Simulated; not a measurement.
Input for TaSe2 alone, frozen as in the stack (TaSe2 trigonal-prismatic (1H)):

Input:
```yaml
crystal:
  lattice:
    - [3.510164251, 0.0, 0.0]
    - [-1.755082125, 3.039891413, 0.0]
    - [0.0, 0.0, 28.08]
  atoms:
    - { symbol: Se, position: [0.0, 0.0, 0.573928126] }
    - { symbol: Ta, position: [0.666666667, 0.333333333, 0.633166291] }
    - { symbol: Se, position: [0.0, 0.0, 0.692389832] }
  symmetry: { detect: true }
basis:
  ecutwfc: 420
  ecutrho_ratio: 4
  xc_grid: 2
kpoints:
  mp_grid: { grid: [15, 15, 1] }
hamiltonian:
  xc: pbe
  dispersion: none
  pseudopotentials: { kind: paw }
scf:
  n_extra_bands: 15
  occupations: { method: fermi_dirac, width: 0.05 }
output:
  forces: true
  eigenvalues: true
efield:
  axis: 3
  dipole_correction: true
```

Calculation: PBE (plane waves to 420 eV, PAW). No spin–orbit coupling; the runs are not spin-polarised. Its k-point mesh 15×15×1, Fermi–Dirac width 0.05 eV. A dipole correction is on.

Write the closing report of this run, without the band table and long remarks, to eight decimals at most.


```
SCF converged after 8 iterations
an eigenvalue changed by more than its tolerance at an iteration that met the thresholds in force, so the SCF went on 1 time …
Free energy (F): -20872.859901 eV
Harris-Foulkes:  -20872.859901 eV  (|F-HF|=3.94e-8)
Internal energy: -20872.838290 eV  (E = F + TS)
E sigma→0 (E₀):  -20872.849095 eV
Entropy (-TS):   -0.021612 eV (-7.204 meV/atom)
Fermi energy:    -1.763926 eV
Dipole field:    D = 0.000022 V/Å  (p = 0.000037 e·Å, saw-weighted, corrected)
Work function:   Φ+ = 5.4151 eV   Φ− = 5.4157 eV
Levels:          The Fermi level and band energies are counted from a zero that moves with the ramp; work functions are not
--- Per-component energies (eV) ---
  E_band       = -1451.857480
  E_kinetic    = 601.576165
  E_local      = -59026.934812  (includes V_loc(G=0)·N_el)
  E_nonlocal   = -1177.606556
  E_hartree    = 29112.970876
  E_xc         = -426.628291
  E_vxc        = -400.035275  (∫ρ·V_xc dr)
  E_paw        = -12218.918059  (= ΣΔE_a)
  E_vpaw       = 325.202929  (= ΣTr[D̂ρ^β])
  E_aug_tail   = -0.001025  (compensation charges beyond the density's cutoff)
  E_efield     = 0.000000  (sawtooth field / dipole correction)
  E_vefield    = 0.000000  (∫n·V_field dr)
  E_ewald      = 22262.703413
  E_smearing   = -0.021612  (= −TS)
  E_closure    = 0.000000  (closes the sum)
  Σ components = -20872.859901   (vs F -20872.859901, Δ=0.00e0)
--- Forces (eV/Å), atoms counted from 1 ---
  atom   1  Se     0.00000000    0.00000000    -0.00645072
  atom   2  Ta     0.00000000    0.00000000    -0.00383841
  atom   3  Se     0.00000000    0.00000000     0.01028828
  max |Σ_I F_I| component: 8.58e-7 eV/Å
```

Cost: roughly 13 core-seconds.
